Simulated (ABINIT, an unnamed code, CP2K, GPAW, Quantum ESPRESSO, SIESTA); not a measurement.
**a sheet of PbO (4 atoms in the cell) computed with different codes at matched settings**

Self-consistent single point.

```yaml
crystal:
  lattice:
    - [3.87966, 0.00000, 0.00000]
    - [0.00000, 3.87966, 0.00000]
    - [0.00000, 0.00000, 16.36593]
  atoms:
    - { symbol: Pb, position: [0.50000, 0.00000, 0.57228] }
    - { symbol: Pb, position: [0.00000, 0.50000, 0.42772] }
    - { symbol: O, position: [0.00000, 0.00000, 0.50000] }
    - { symbol: O, position: [0.50000, 0.50000, 0.50000] }
```

Shared settings, as the unnamed code writes them: kpoints.mp_grid.grid = 5 5 1; scf.occupations.method = gaussian; scf.occupations.width = 0.2 eV. Potentials and cutoffs stand in the table.

| code | model | largest force (eV/Å) | gap on the mesh (eV) | cutoff |
|---|---|---|---|---|
| CP2K | LDA (Pade form), GPW, DZVP-MOLOPT-SR-GTH basis, GTH-PADE potentials (GTH_POTENTIALS) | 0.044 | 2.752 | grid 450 Ry |
| SIESTA | LDA PW92, numerical atomic orbitals DZP, PseudoDojo LDA standard norm-conserving potentials (rewritten from UPF to PSML) | 0.763 | 2.755 | grid 400 Ry |
| ABINIT | LDA (PW92), PAW (JTH v2.0 LDA PAW) | 0.490 | 2.696 | 48 Ry |
| Quantum ESPRESSO | LDA (PZ), GBRV 1.5 ultrasoft (LDA) pseudopotentials | 0.428 | 2.729 | 40 Ry |
| GPAW | LDA (Perdew-Wang 92), GPAW PAW datasets LDA (gpaw-data 1.0.1) | 0.374 | 2.722 | 900 eV |
| unnamed code | LDA (PW92), PAW files made with PBE | 0.461 | 2.730 | 420 eV |

Gaps are read on the mesh.

On the unnamed code's run: spin-orbit coupling is off.

The spread over the programs that give each value: largest force within 0.719 eV/Å; gap on the mesh within 0.059 eV.

CP2K and SIESTA use small atom-centred bases, whose incompleteness enters pressures, forces and empty levels differently from a plane-wave cutoff. CP2K's potential also keeps the 5d electrons of Pb in the core: its run has 20 valence electrons, those of SIESTA and Quantum ESPRESSO 40, so its force can't be compared for the basis alone. The same LDA comes in different parametrisations, which differ slightly. In the force vectors, CP2K (by 0.401) and SIESTA (by 0.318) lie more than 0.08 eV/Å from the median of the plane-wave programs.

The starting cell was generated: these elements placed on a structure prototype, without a prior relaxation; it need not be a known phase or ordering of this composition. Its lattice was rescaled in the plane by a random factor within 2.5 % of one.

Keys are those of the unnamed code.
